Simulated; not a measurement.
Subject: the energy change on adding O to slab B from O2 (gas). Reaction: cell B + 1/2 O2 (gas) → cell A. The sign is products less reactants.

Cell A: a slab of HfC (rock salt, Fm-3m) cut along (100), 9 atoms, oblique cell of 3.29 × 4.65 Å (10.8 Å²), symmetry Pm, 8.1 Å thick under 17 Å of vacuum, in-plane vectors held at the crystal's; planes from bottom to top: HfC × 4 | O, its two faces unlike (dipole correction applied); added, foreign or displaced atoms, above the top plane: O bound to 1 C at 1.43 Å and, at longer distance, to two Hf of the top plane; against B it holds O more, on a cell with two atoms a plane; spin state with PBE: no moments, k-point mesh 13×9×1.
```
Hf4C4O
1.0
    3.28905     0.00000     0.00000
   -3.28905     3.28905     0.00000
    0.00000     0.00000    24.83398
C Hf O
4 4 1
Direct
  0.98391   0.04286   0.32635
  0.98742   0.54586   0.41920
  0.98238   0.04075   0.51337
  0.96780   0.52645   0.60318
  0.98276   0.04125   0.42061
  0.98816   0.54641   0.32959
  0.96342   0.02180   0.60481
  0.98364   0.54223   0.51282
  0.18630   0.74449   0.65320
```

Cell B: a slab of HfC (rock salt, Fm-3m) cut along (100), 8 atoms, oblique cell of 3.29 × 4.65 Å (10.8 Å²), symmetry P4/nmm, 7.0 Å thick under 16 Å of vacuum, in-plane vectors held at the crystal's; planes from bottom to top: HfC × 4; all atoms within 0.5 Å of the crystal's sites, so no reconstruction; spin state with PBE: run without spin, k-point mesh 13×9×1.
```
HfC
1.0
    3.28905     0.00000     0.00000
   -3.28905     3.28905     0.00000
    0.00000     0.00000    22.97714
C Hf
4 4
Direct
  0.00000   0.00000   0.34796
  0.00000   0.50000   0.44919
  0.00000   0.00000   0.55081
  0.00000   0.50000   0.65204
  0.00000   0.00000   0.45024
  0.00000   0.50000   0.35199
  0.00000   0.00000   0.64801
  0.00000   0.50000   0.54976
```

Reference: an isolated O2 molecule (triplet) in a box of 11 × 11 × 13 Å.

Plane-wave PAW calculations with the program, its default PAW set, cutoff 420 eV, 500 eV for r2SCAN. The structures are at rest with PBE, within the held lattices; other levels are single points on them. Neutral cells; Fermi-Dirac smearing of at most 0.05 eV in the solids, energies taken to zero width. The lattices are those relaxed with PBE, so at other levels the solids can be strained, which adds to the spread. A dispersion term (D3(BJ), or D4 for r2SCAN) was computed beside these levels and is taken off wherever the name lacks it. Static lattices, no vibrational contributions. The structures are the rest points that the relaxations reached, not proven lowest. Spin-orbit coupling is left out. No correction for cell size.

Give the value at the level r2SCAN.

-2.68 eV, for cell B + 1/2 O2 (gas) → cell A.

What do the other levels give, and how wide is the spread?


```
Functional  value (eV)  less r2SCAN
----------  ----------  -----------
PBE              -2.53         0.15
```

The levels span 0.15 eV, from r2SCAN (-2.68) to PBE (-2.53).
